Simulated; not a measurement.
Take GeS in the GeS type structure (space group Pnma, No. 62; layered, stacked along the Cartesian x axis) as the base.

```yaml
crystal:
  lattice:
    - [10.66092, 0.00000, 0.00000]
    - [0.00000, 3.68123, 0.00000]
    - [0.00000, 0.00000, 4.35573]
  atoms:
    - { symbol: Ge, position: [0.62456, 0.75000, 0.63494] }
    - { symbol: Ge, position: [0.87544, 0.25000, 0.13494] }
    - { symbol: Ge, position: [0.37544, 0.25000, 0.36506] }
    - { symbol: Ge, position: [0.12456, 0.75000, 0.86506] }
    - { symbol: S, position: [0.34932, 0.75000, 0.99502] }
    - { symbol: S, position: [0.15068, 0.25000, 0.49502] }
    - { symbol: S, position: [0.65068, 0.25000, 0.00498] }
    - { symbol: S, position: [0.84932, 0.75000, 0.50498] }
```

The values are results of PBE-D3(BJ) (PAW; 420 eV plane waves; spin-orbit coupling left out), not measurements.

For the base:

* **Band gap**: 1.24 eV
* **Shortest interatomic distance**: 2.462 Å

The change: a free-standing slab of 3 layers (12 atoms, 4 a layer) is cut normal to the stacking axis, with 15 Å of vacuum and the in-plane cell relaxed.

**Question.** Predict the new band gap, excess energy per area of both faces, shortest interatomic distance and valence-band top at Γ.

**Answer.** The band gap grows by 0.19 eV (1.24 eV → 1.43 eV); the excess energy per area of both faces (slab less bulk energy over the cell's area: twice a surface energy) amounts to 0.58 J/m²; the shortest interatomic distance decreases by 0.0416 Å, from 2.462 Å to 2.421 Å; the valence-band top at Γ (three highest levels, from the VBM) amounts to 0.00, -0.20, -0.52 eV.

Slab and bulk use different k-meshes, which limits the precision of the excess energy. Whether these cells are dynamically stable was not tested. The program warned that a D3 coordination switch lies within reach, so dispersion energies are less smooth here.
